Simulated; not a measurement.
The parent structure is BiP in the zinc blende structure (space group F-43m, No. 216; a hypothetical phase, not in the database extracts checked; relaxed with 0.1 eV smearing).

```
CELL_PARAMETERS angstrom
      0.00000     3.25118     3.25118
      3.25118     0.00000     3.25118
      3.25118     3.25118     0.00000
ATOMIC_POSITIONS crystal
  P  0.75000 0.75000 0.75000
  Bi 0.00000 0.00000 0.00000
```

Cartesian axes are those of the cell as printed.

The values are results of PBE (plane waves to 420 eV, PAW, no spin-orbit coupling), not measurements.

Modification: the cell is compressed by 2.01 % along y with no lateral relaxation, atoms relaxed at fixed cell.

Question: Predict the stress tensor and what it implies for the stiffness.

Answer: Stress of the strained cell less that of the base (GPa, compression positive):
```
    0.9     0.0     0.0
    0.0     0.8     0.0
    0.0     0.0     0.9
```

Then −Δσ_ii/ε with ε = -0.0201 gives secant stiffness values (nonlinear terms included at this strain): C22 ≈ 41 GPa, C12 ≈ 45 GPa and C23 ≈ 45 GPa.

An off-diagonal value above the diagonal one breaks a Born criterion: the base is elastically unstable at this level, or the strain is beyond its stable range.

Whether these cells are dynamically stable was not tested. All final runs are without spin polarisation.

The program is a quantum-chemistry and plane-wave code.
